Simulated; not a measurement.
**InPd: response to strain**

Base system: InPd in the CsCl type structure (space group Pm-3m, No. 221; a = 3.248 Å; relaxed with 0.1 eV smearing). Axes: x, y, z lie along the cube axes.

Strains are applied to the cell and any free atomic positions relax.

Calculations: PBEsol (PAW; 420 eV plane waves; no SOC).

Candidates:
(a) tensor shear ε_xy = +0.57 %
(b) tensor shear ε_xy = +1.43 %
(c) tensor shear ε_xy = +2.00 %
(d) tensor shear ε_xy = +1.14 %

Notes on the quantities. energy relative to the base: free energy F.

Q: Order them by energy relative to the base, highest first.

A: (c) tensor shear ε_xy = +2.00 % (+4.9 meV/atom), (b) tensor shear ε_xy = +1.43 % (+2.5 meV/atom), (d) tensor shear ε_xy = +1.14 % (+1.6 meV/atom), (a) tensor shear ε_xy = +0.57 % (+0.4 meV/atom)

Whether these cells are dynamically stable was not tested. All final runs are without spin polarisation.
